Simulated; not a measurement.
Base system: TiSi2 (space group Cmcm, No. 63).

Space group Cmcm (No. 63); a = 3.5149 Å, b = 13.3480 Å, c = 3.5571 Å, α = β = γ = 90.00°

```csv
atom,site,symmetry,x,y,z
Si,4c,m2m,0.0000,0.0600,0.7500
Si,4c,m2m,0.0000,0.2504,0.2500
Ti,4c,m2m,0.0000,0.6025,0.2500
```
(The calculation used a cell of 6 atoms; values per cell refer to that cell.)

The other end (x = 1) is TiS₂ (space group Cmcm, No. 63; a hypothetical phase, not in the database extracts checked): 14.48 Å³/atom, gap zero; this end may not be an ambient phase.

Calculations: PBEsol, without spin-orbit coupling.

Before the change:

| Property | Value |
|---|---|
| Shortest interatomic distance | 2.394 Å |

Now apply this change: a fraction x = 0.25 of the Si sites is given to S, ordered in a cell of 12 atoms (starting symmetry Amm2) and fully relaxed.

Tabulated Pauling electronegativity and covalent radius: Si 1.90, 1.11 Å; S 2.58, 1.05 Å.

Starting cell:

```
CELL_PARAMETERS angstrom
     -3.52690     0.00000     0.00000
      1.76345    -6.69682     0.00000
      0.00000     0.00000     7.13858
ATOMIC_POSITIONS crystal
  S  0.93996 0.87992 0.37500
  Si 0.93996 0.87992 0.87500
  Si 0.06004 0.12008 0.12500
  Si 0.06004 0.12008 0.62500
  S  0.25043 0.50085 0.37500
  Si 0.25043 0.50085 0.87500
  Si 0.74957 0.49915 0.12500
  Si 0.74957 0.49915 0.62500
  Ti 0.60248 0.20496 0.37500
  Ti 0.60248 0.20496 0.87500
  Ti 0.39752 0.79504 0.12500
  Ti 0.39752 0.79504 0.62500
```

**Question.** How does this affect the mixing energy and shortest interatomic distance?

**Answer.** The mixing energy comes out as +0.12 eV/atom (to 0.01 eV only: unlike meshes or grids) (against an end that may be hypothetical); the shortest interatomic distance increases by 0.018 Å to 2.412 Å.

These are small ordered cells, not random alloys; other orderings at the same x differ. No phonon test of stability was made. The final runs are not spin-polarised. TiS2 changed shape or symmetry markedly on relaxing and may have left the parent's structure type. TiS2 has a high density of states at the Fermi level and may be magnetic at this level.
